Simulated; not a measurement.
Start of a relaxation of zinc blende HgTe, (001) cell, strained to CdSe (held in plane at the lattice of CdSe):

```xyz
4
Lattice="4.3817 0.0000 0.0000 0.0000 4.3817 0.0000 0.0000 0.0000 6.9579" Properties=species:S:1:pos:R:3 pbc="T T T"
Hg     0.0000     0.0000     0.0000
Te     2.1908     0.0000     1.7395
Hg     2.1908     2.1908     3.4790
Te     0.0000     2.1908     5.2185
```

Computed with PBE (plane waves to 420 eV, PAW). No spin–orbit coupling. Its k-point mesh 7×7×5, Fermi–Dirac width 0.01 eV.

Held fixed: cell quantities a, b, angles; free forces relaxed under 0.01 eV/Å.

Task: What does it relax into, and how much energy is released?

Result: The energy falls by 0.045 eV, and the end has space group I-4m2, which the start had and the run cannot lower.

```xyz
4
Lattice="4.3817 0.0000 0.0000 0.0000 4.3817 0.0000 0.0000 0.0000 7.2391" Properties=species:S:1:pos:R:3 pbc="T T T"
Hg     0.0000     0.0000     0.0000
Te     2.1908     0.0000     1.8098
Hg     2.1908     2.1908     3.6196
Te     0.0000     2.1908     5.4294
```
